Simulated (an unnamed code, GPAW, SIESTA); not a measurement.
One structure in several programs: VCu3S4 (P-43m, 8 atoms in the cell)

Self-consistent single point.

```xyz
8
Lattice="5.3699 0.0000 0.0000 0.0000 5.3699 0.0000 0.0000 0.0000 5.3699" Properties=species:S:1:pos:R:3 pbc="T T T"
V      0.0000     0.0000     0.0000
Cu     0.0000     2.6849     0.0000
Cu     2.6849     0.0000     0.0000
Cu     0.0000     0.0000     2.6849
S      4.0968     1.2731     4.0968
S      1.2731     1.2731     1.2731
S      1.2731     4.0968     4.0968
S      4.0968     4.0968     1.2731
```

Shared settings, as the unnamed code writes them: kpoints.mp_grid.grid = 5 5 5; scf.occupations.method = fermi_dirac; scf.occupations.width = 0.0037 Ry. Potentials and cutoffs stand in the table.

```csv
code,model,pressure (GPa),largest force (eV/Å),gap on the mesh (eV),cutoff
SIESTA,"GGA PBEsol+U, numerical atomic orbitals DZP, PseudoDojo PBEsol standard norm-conserving potentials (rewritten from UPF to PSML)",-1.87,0.103,1.241,grid 300 Ry
GPAW,"PBEsol+U, GPAW PAW datasets PBEsol (made by gpaw-setup)",-0.81,0.013,1.229,800 eV
unnamed code,"PBEsol+U, PAW files made with PBE",-1.55,0.120,1.257,default
```

Hubbard term: [{species: Cu, l: d, u_eff: 1.0}] eV.

Gaps are read on the mesh.

On the unnamed code's run: spin polarisation is off. The U value is a test value, and it acts on the nominally full 3d shell of Cu(I).

The spread over the programs that give each value: pressure within 1.06 GPa; largest force within 0.107 eV/Å; gap on the mesh within 0.028 eV.

SIESTA uses small atom-centred bases, whose incompleteness enters pressures, forces and empty levels differently from a plane-wave cutoff. The unnamed code's pressure is given at a fixed set of plane waves, as the other plane-wave codes print theirs; with its correction for the finite basis it is -1.48 GPa. The same U acts on different projectors in each program, which moves gaps, forces and pressures. The forces on the S atoms differ in direction too: the unnamed code's point opposite to those of SIESTA and GPAW, so the programs disagree by more than the spread of the largest force shows.

The starting cell comes from a database of computed structures (which also holds hypothetical and non-ambient phases and stackings), without a prior relaxation at this level.

Keys are those of the unnamed code.
